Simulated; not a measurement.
The starting structures come from a database of crystals and need not be the phases stable at ambient conditions.

 Where the default PAW files enter, the runs use the earlier of the program's two default sets.

Given:

```xyz
10
Lattice="5.3790 0.0000 0.0000 -2.6895 4.6584 0.0000 2.6895 1.5528 4.7649" Properties=species:S:1:pos:R:3 pbc="T T T"
Zn     0.0000     3.1056     0.4592
Zn     5.3790     3.1056     4.3057
Sn     2.6895     4.6584     2.1436
Sn     2.6895     1.5528     2.6213
O      1.9092     2.9788     1.2179
O      3.4699     3.2324     3.5470
O     -0.8448     4.8224     1.2179
O      6.2238     1.3888     3.5470
O      4.3146     1.5156     1.2179
O      1.0644     4.6956     3.5470
```

Space group of this cell: R-3. The cell is taken as given; by PBEsol its mean pressure is -7.0 GPa.

Calculation: PBEsol (plane waves, PAW).

The current runs along the normal of the first two printed vectors; no spin-orbit coupling. Scaled by the factor s: both lengths across the current (ions clamped). The meshes follow the cell: 8×8×8 and 12×12 across at s = 0.98, 8×8×8 and 12×12 across at s = 1.00, 8×8×8 and 6×6 across at s = 1.02.

```json
[
 {"s": "0.98", "mean pressure (GPa)": "0.3", "slowest mid-gap decay constant κ (1/Å)": "?"},
 {"s": "1.00", "mean pressure (GPa)": "-7.0", "slowest mid-gap decay constant κ (1/Å)": "0.129"},
 {"s": "1.02", "mean pressure (GPa)": "-12.8", "slowest mid-gap decay constant κ (1/Å)": "0.103"}
]
```

Question: Take the slope of the slowest mid-gap decay constant κ against ln s from the two given rows, extrapolate to s = 0.98, and say what the run there gives.

Answer: Slope = (0.103 − 0.129) / ln 1.02 = -1.31 1/Å. The line gives 0.129 + (-1.31) × ln 0.98 = 0.156 1/Å. The run gives 0.154 1/Å, 0.002 1/Å under the line, 6 % of the predicted step.
